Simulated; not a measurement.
# A computed series for Cs2SnI6: response to strain

Start from Cs2SnI6 (space group Fm-3m, No. 225; a = 12.033 Å). Axes: x, y, z lie along the cube axes.

Strains are applied to the cell and any free atomic positions relax; under biaxial strain the out-of-plane vector relaxes too; under stress the whole cell relaxes.

Level of theory: PBE/PAW, no SOC, earlier PAW set.

Notes on the quantities. energy relative to the base: free energy F.

| variant | energy relative to the base | electron mass | band gap | shortest interatomic distance |
|---|---|---|---|---|
| base | 0 meV/atom | 0.25 mₑ (at Γ) | 0.25 eV | 2.911 Å |
| biaxial strain −1.64 %, plane normal [001], relaxed out of plane | +0.9 meV/atom | 0.23 mₑ (at Γ) | 0.13 eV | 2.904 Å |
| uniaxial strain ε_zz = +5.67 % | +4.1 meV/atom | 0.33 mₑ along z, 0.31 mₑ across (at Γ) | 0.29 eV | 2.908 Å |
| uniaxial stress, 0.5 GPa tension along x | +6.0 meV/atom | 0.33 mₑ along x, 0.27 mₑ across (at Γ) | 0.14 eV | 2.898 Å |
| uniaxial stress, 8 GPa compression along z | +171 meV/atom | – | 0.28 eV | 2.647 Å |

Spin-orbit coupling, missing from the scalar runs, can matter with I. Masses are band curvatures over ±0.01 Å⁻¹ around the edge. Beyond what the load breaks, stability against distortions was not tested. Under uniaxial stress, 8 GPa compression along z atoms moved by over 0.3 Å (layers or molecules slid or turned), so the response is not a plain elastic one. Under uniaxial stress, 8 GPa compression along z the cell changed shape so far that it is another structure. The zero or small gap of Cs2SnI6 can change with the level of theory.
